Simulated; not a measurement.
## Pressure series in KNbO3

Take KNbO3 in the cubic perovskite structure (space group Pm-3m, No. 221) as the base.

```
KNbO3
1.0
    4.02662     0.00000     0.00000
    0.00000     4.02662     0.00000
    0.00000     0.00000     4.02662
K Nb O
1 1 3
Direct
  0.00000   0.00000   0.00000
  0.50000   0.50000   0.50000
  0.00000   0.50000   0.50000
  0.50000   0.50000   0.00000
  0.50000   0.00000   0.50000
```

Cell and atoms are relaxed at each pressure.

The values are results of PBE/PAW, no spin-orbit coupling, earlier PAW set, not measurements.

```json
[
 {"variant": "base", "smallest direct gap": "2.19 eV", "band gap": "1.53 eV", "volume per atom": "13.06 Å³"},
 {"variant": "pressure −2 GPa", "smallest direct gap": "2.16 eV", "band gap": "1.51 eV", "volume per atom": "13.21 Å³"},
 {"variant": "pressure −1 GPa", "smallest direct gap": "2.17 eV", "band gap": "1.52 eV", "volume per atom": "13.13 Å³"},
 {"variant": "pressure 7 GPa", "smallest direct gap": "2.25 eV", "band gap": "1.61 eV", "volume per atom": "12.59 Å³"},
 {"variant": "pressure 15 GPa", "smallest direct gap": "2.31 eV", "band gap": "1.68 eV", "volume per atom": "12.14 Å³"},
 {"variant": "pressure 30 GPa", "smallest direct gap": "2.37 eV", "band gap": "1.79 eV", "volume per atom": "11.49 Å³"},
 {"variant": "pressure 50 GPa", "smallest direct gap": "[?]", "band gap": "[?]", "volume per atom": "[?]"},
 {"variant": "pressure 75 GPa", "smallest direct gap": "2.37 eV", "band gap": "1.99 eV", "volume per atom": "10.20 Å³"},
 {"variant": "pressure 100 GPa", "smallest direct gap": "2.30 eV", "band gap": "2.07 eV", "volume per atom": "9.71 Å³"}
]
```

Question: Some entries are withheld; estimate them.

Answer: 
- pressure 50 GPa, smallest direct gap: 2.40 eV
- pressure 50 GPa, band gap: 1.90 eV
- pressure 50 GPa, volume per atom: 10.82 Å³

Load acts through the strain it causes; cell and atoms are relaxed under it. Stability against distortions was not tested. Competing high-pressure phases were not computed. Many cubic perovskites are stable only at high temperature; tilts and polar distortions were not tested. This is not the structure that KNbO3 has at room temperature and ambient pressure.
